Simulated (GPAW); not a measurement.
**A self-consistent single point of ZrPbO3 (P1, 5 atoms in the cell) with GPAW**

Level of theory: PBEsol, GPAW PAW datasets PBEsol (made by gpaw-setup) (plane waves; GPAW).

Input as run:

```python
from ase import Atoms
from ase.units import GPa
from gpaw import GPAW, PW, FermiDirac

atoms = Atoms(['Zr', 'Pb', 'O', 'O', 'O'],
              cell=[[4.208930, 0.000000, 0.000000],
                    [0.000000, 4.208930, 0.000000],
                    [0.000000, 0.000000, 4.208930]],
              positions=[[-0.018031, 0.047982, 0.017189],
                         [2.158912, 2.085175, 2.109979],
                         [2.109019, 0.002012, 0.015779],
                         [-0.006924, 2.093955, -0.016095],
                         [-0.034050, -0.020194, 2.082078]],
              pbc=True)

calc = GPAW(mode=PW(900),
            xc='PBEsol',
            kpts=(5, 5, 5),
            occupations=FermiDirac(0.05),
            nbands=-6,
            convergence={'density': 1e-05, 'energy': 1e-05, 'bands': -4},
            symmetry={'symmorphic': False, 'tolerance': 0.0005},
            maxiter=100,
            txt='-')

atoms.calc = calc

energy = atoms.get_potential_energy()
print('Energy (eV):', round(energy, 6))
forces = atoms.get_forces()
print('Forces (eV/Ang):')
print(forces.round(5))
stress = atoms.get_stress()
print('Stress (GPa, Voigt):', (stress / GPa).round(4))
```

Output (repeated stretches shortened):

```
Input parameters:
  convergence: {bands: -4,
                density: 1e-05,
                energy: 1e-05}
  kpts: [5 5 5]
  maxiter: 100
  mode: {ecut: 900.0000000000001,
         name: pw}
  nbands: -6
  occupations: {fixmagmom: False,
                name: fermi-dirac,
                width: 0.05}
  symmetry: {symmorphic: False,
             tolerance: 0.0005}
  xc: PBEsol

species:
  Zr:
    name: Zirconium
    Z: 40.0
    valence: 12
    core: 28
    charge: 0.0
    file: Zr.PBEsol.gz

    # Using partial waves for Zr as LCAO basis

  Pb:
    name: Lead
    Z: 82.0
    valence: 14
    core: 68
    charge: 0.0
    file: Pb.PBEsol.gz

    # Using partial waves for Pb as LCAO basis

  O:
    name: Oxygen
    Z: 8.0
    valence: 6
    core: 2
    charge: 0.0
    file: O.PBEsol.gz

    # Using partial waves for O as LCAO basis

Reference energy: -671062.745950  # eV

Spin-paired calculation

Convergence criteria:
 Maximum [total energy] change in last 3 cyles: 1e-05 eV / valence electron
 Maximum integral of absolute [dens]ity change: 1e-05 electrons / valence electron
 Maximum integral of absolute [eigenst]ate change: 4e-08 eV^2 / valence electron
 Maximum number of scf [iter]ations: 100

Symmetries present (total): 1
Symmetries with fractional translations: 0
125 k-points: 5 x 5 x 5 Monkhorst-Pack grid
63 k-points in the irreducible part of the Brillouin zone
       k-points in crystal coordinates                weights
   0:     0.00000000    0.00000000    0.00000000          1/125
   1:     0.00000000    0.00000000    0.20000000          2/125
   2:     0.00000000    0.00000000    0.40000000          2/125
   [... 7 lines left out ...]
          ...
  62:     0.40000000    0.40000000    0.40000000          2/125

Wave functions: Plane wave expansion
  Cutoff energy: 900.000 eV
  Number of coefficients (min, max): 4553, 4597
  Pulay-stress correction: 0.000000 eV/Ang^3 (de/decut=0.000000)

Occupation numbers: Fermi-Dirac:
  width: 0.0500  # eV

Eigensolver

Densities:
  Coarse grid: 30*30*30 grid
  Fine grid: 60*60*60 grid
  Total Charge: 0.000000

Density mixing:
  Method: separate
  Backend: pulay
  Linear mixing parameter: 0.05
  old densities: 5
  Damping of long wavelength oscillations: 50

Hamiltonian:
  XC and Coulomb potentials evaluated on a 60*60*60 grid
  External potential:
    NoExternalPotential

XC parameters: PBEsol with 2 nearest neighbor stencil

Number of atoms: 5
Number of atomic orbitals: 34
Number of bands in calculation: 28
Number of valence electrons: 44
Bands to converge: 24

Density initialized from atomic densities
  28 bands from LCAO basis set

Atomic positions and initial magnetic moments

Positions:
   0 Zr    -0.018031    0.047982    0.017189    ( 0.0000,  0.0000,  0.0000)
   1 Pb     2.158912    2.085175    2.109979    ( 0.0000,  0.0000,  0.0000)
   2 O      2.109019    0.002012    0.015779    ( 0.0000,  0.0000,  0.0000)
   3 O     -0.006924    2.093955   -0.016095    ( 0.0000,  0.0000,  0.0000)
   4 O     -0.034050   -0.020194    2.082078    ( 0.0000,  0.0000,  0.0000)

Unit cell:
           periodic     x           y           z      points  spacing
  1. axis:    yes    4.208930    0.000000    0.000000    30     0.1403
  2. axis:    yes    0.000000    4.208930    0.000000    30     0.1403
  3. axis:    yes    0.000000    0.000000    4.208930    30     0.1403

  Lengths:   4.208930   4.208930   4.208930
  Angles:   90.000000  90.000000  90.000000

Effective grid spacing dv^(1/3) = 0.1403

     iter     time        total  log10-change:
                         energy   eigst   dens
iter:   1 --:--:--   -47.105017   +0.37
iter:   2 --:--:--   -45.325387   -0.61  -0.92
iter:   3 --:--:--   -41.004600   +0.01  -0.98
iter:   4 --:--:--   -41.316763   -1.46  -1.34
iter:   5 --:--:--   -41.192463   -0.92  -1.32
iter:   6 --:--:--   -40.859683   -1.03  -1.62
   [... 2 lines left out ...]
iter:   9 --:--:--   -40.837061   -2.69  -2.22
iter:  10 --:--:--   -40.832800   -2.60  -2.37
iter:  11 --:--:--   -40.840365   -3.20  -2.75
iter:  12 --:--:--   -40.826885   -2.51  -2.55
iter:  13 --:--:--   -40.826979   -3.25  -3.10
iter:  14 --:--:--   -40.826643c  -4.13  -3.27
iter:  15 --:--:--   -40.826611c  -5.19  -3.43
iter:  16 --:--:--   -40.826606c  -5.97  -3.72
iter:  17 --:--:--   -40.826595c  -6.29  -3.79
iter:  18 --:--:--   -40.826603c  -6.11  -3.85
iter:  19 --:--:--   -40.826614c  -5.02  -4.00
   [... 4 lines left out ...]
iter:  24 --:--:--   -40.826594c  -6.55  -4.44
iter:  25 --:--:--   -40.826594c  -6.28  -4.46
iter:  26 --:--:--   -40.826593c  -6.89  -4.53
iter:  27 --:--:--   -40.826594c  -6.58  -4.59
iter:  28 --:--:--   -40.826593c  -6.60  -4.55
iter:  29 --:--:--   -40.826593c  -7.51c -4.76
iter:  30 --:--:--   -40.826593c  -7.86c -4.81
iter:  31 --:--:--   -40.826593c  -8.52c -4.95
iter:  32 --:--:--   -40.826593c  -8.21c -4.99
iter:  33 --:--:--   -40.826593c  -9.68c -5.11c

Converged after 33 iterations.

Dipole moment: (2.127958, -0.600544, -0.443044) |e|*Ang

Energy contributions relative to reference atoms: (reference = -671062.745950)

Kinetic:        +33.048820
Potential:      -40.893279
External:        +0.000000
XC:             -33.740850
Entropy (-ST):   -0.000000
Local:           +0.758716
SIC:             +0.000000
--------------------------
Free energy:    -40.826593
Extrapolated:   -40.826593

Showing only first 2 kpts
 Kpt  Band  Eigenvalues  Occupancy
  0    20      5.14876    2.00000
  0    21      5.16079    2.00000
  0    22      9.19254    0.00000
  0    23      9.23082    0.00000

  1    20      5.10498    2.00000
  1    21      5.11328    2.00000
  1    22      9.24543    0.00000
  1    23      9.83681    0.00000

Fermi level: 6.95875

Gap: 2.687 eV
Transition (v -> c):
  (s=0, k=62, n=21, [0.40, 0.40, 0.40]) -> (s=0, k=50, n=22, [0.40, 0.00, 0.00])
Direct/indirect transitions are different
Direct gap: 2.954 eV
Transition at: (s=0, k=50, n=21, [0.40, 0.00, 0.00])
Energy (eV): -40.826593

Forces in eV/Ang:
  0 Zr    0.23536   -0.40584   -0.18929
  1 Pb    0.11899    0.10064    0.02624
  2 O    -0.21281    0.02015   -0.09054
  3 O    -0.08029    0.24902   -0.06765
  4 O    -0.06119    0.03587    0.32133

Stress tensor:
     0.049880     0.000249    -0.000201
     0.000249     0.048134     0.000147
    -0.000201     0.000147     0.049538
Stress (GPa, Voigt): [ 7.9917  7.712   7.9368  0.0235 -0.0322  0.0399]
```

The run converged in 33 iterations. GPAW prints stress with tension positive.

The gaps in the log are taken over the points of the 5 x 5 x 5 mesh only. This mesh has no points on the zone boundary, and both band edges fall on its outermost points, so the true gap at this level can be smaller.

The starting cell comes from a database of computed structures (which also holds hypothetical and non-ambient phases and stackings), without a prior relaxation at this level. Its atoms were displaced at random from the sites of space group no. 221. Spin-orbit coupling is off.

Cost on one core of a shared machine: roughly 8 min.
